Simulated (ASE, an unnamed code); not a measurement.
A thermal frame of ZnCu, cell Zn27Cu27, first heated far above this temperature, then brought to it, at a temperature that wasn't checked against the liquidus, so perhaps supercooled [in the CHGNet run: it was liquid; mean temperature 1213 K (target 1260 K); density 6.95 g/cm³, volume +20 % from the start crystal's], from MD with the machine-learned potential CHGNet 0.3.0 in ASE at 1260 K. The numbers are results of r2SCAN (plane waves, PAW; the unnamed code), not measurements.

```yaml
plane_wave_cutoff: 500 eV
k-points: one point, (1/4, 1/4, 1/4)
Fermi-Dirac width: 0.109 eV
spin: not polarised; no spin-orbit coupling
```

A check of the k-sampling: on the last frame of the same run a denser mesh moved the PBE forces by 0.069 eV/Å rms, the static pressure by 0.14 GPa and the free energy by 6 meV/atom.

```xyz
54
Lattice="9.4042 0.0000 0.0000 0.0000 9.4042 0.0000 0.0000 0.0000 9.4042" Properties=species:S:1:pos:R:3:forces:R:3 pbc="T T T"
Zn    0.5288    0.4380   -0.0773   0.726  -0.001  -0.855
Cu   -0.8902    1.6850    4.6906   0.730   0.078  -0.181
Zn    0.0430   -1.1865    5.0539  -0.208   1.390   0.991
Cu   -1.1260    4.2759    4.5575   0.161   0.403  -0.178
Zn    2.4291   -1.2681    5.0933   1.032  -0.788  -2.792
Cu    0.2170   -3.4910    6.0801   0.315  -0.102  -0.209
Zn    3.1578    6.7180    0.8394   0.490   0.896   0.085
Cu    1.8548    4.9633    0.0099  -0.606   0.180  -0.024
Zn   -2.0600    7.0375    4.7697  -0.405  -1.099  -0.224
Cu    1.3362    3.7255    5.1002  -1.323   0.554   0.636
Zn    4.0010   -0.6056    6.7710   1.001   0.841   1.233
Cu    2.1258    1.5165    4.9132  -0.880  -0.691   0.152
Zn   -3.0959    9.9724    4.9378  -0.065   0.134   0.195
Cu   -0.3946    5.3477    1.3071   0.166   0.134  -0.043
Zn    0.4169    6.5949    3.3049   0.011  -1.159   0.265
Cu    0.6753    7.0013    8.4713  -0.286   0.307   0.629
Zn    6.7259    8.4163    6.8765  -0.015  -0.065   0.873
Cu    2.5687    6.3817    7.2455   0.484  -0.031  -0.159
Zn    3.3298    3.5524    3.9773   1.045  -1.532   1.095
Cu    1.6407   -0.7099   -2.4459  -2.064   1.302   2.532
Zn    5.2400    1.3730    1.6010  -0.176   0.093   0.172
Cu    2.5316   -4.4655    2.5716  -0.603   2.532  -2.242
Zn    8.3836    5.2781    8.1696  -0.958   0.848   0.589
Cu    4.9438   -1.9491    5.1007   0.193  -0.161  -0.422
Zn    7.8694    2.8752    2.3772   0.088  -0.277   0.171
Cu    5.5568   -0.4215   -0.0435   0.173  -0.109  -0.126
Zn    4.9849   -1.2893    2.4929   0.475   0.264  -0.948
Cu    2.5902    2.8273    0.7295  -0.184  -0.865  -0.312
Zn    4.1359    2.4873    6.1373   0.312  -0.418  -1.193
Cu    0.1834    0.9778    2.4132   0.902   0.416   0.242
Zn    2.4884    9.8975    1.9290   0.523  -0.039   0.197
Cu    6.6407    6.6020    0.9611  -0.293   0.867  -1.055
Zn    4.0110    9.8106    4.0434   0.272   0.292  -0.192
Cu    2.6739    5.7830    4.8445   0.161   0.115   0.308
Zn    7.2523   11.2632    8.9785   0.214   0.267  -1.298
Cu    3.1949    4.0633    7.5972   0.246   0.299   0.332
Zn    5.6017    3.1157    3.6724   0.982  -0.403   0.152
Cu   10.1713   -1.4317    1.4144  -0.078  -0.280  -0.287
Zn    4.5431    4.0505    0.9540   0.195   0.726   0.206
Cu    6.9020    4.0967    9.7838   0.141   0.354  -0.088
Zn   14.2875    2.0767    8.3630  -0.184  -0.189   0.858
Cu    9.1084    1.1389    7.1096   0.020   0.127  -0.274
Zn   10.4361    3.3004    2.6091  -1.035  -0.777   0.610
Cu    5.2596    4.7933   -3.8564  -0.125   0.254  -0.168
Zn    5.8186    5.3746    7.8959  -0.487  -0.150  -0.085
Cu    2.9641   -0.2437   -0.3725   0.493  -1.217   0.756
Zn   10.0332    3.8204    7.5460   1.067  -1.056  -0.747
Cu   11.8940    1.6365    7.8617  -0.800   0.660  -0.731
Zn    6.7837    5.1902    2.6962   0.948  -0.296   0.861
Cu    7.9435    9.0940    3.3747  -0.350  -0.789   0.344
Zn    7.0453    2.9262    6.1599  -0.323  -0.004   0.740
Cu    9.5496    2.8511    0.3817  -0.588   0.250  -0.337
Zn    7.8112    9.6955   10.5287  -1.115  -1.632  -0.257
Cu    4.6360    5.9105    3.2270  -0.415  -0.455   0.203
```

```
Item                                                                                       Result
---------------------------------------------------------------------------  --------------------
free energy on this k-sampling (the code's own zero, frozen cores included)          -268822.5 eV
static pressure (no kinetic part)                                                       -4.25 GPa
rms force component                                                                    0.740 eV/Å
largest force                                                                3.52 eV/Å on atom 20
```
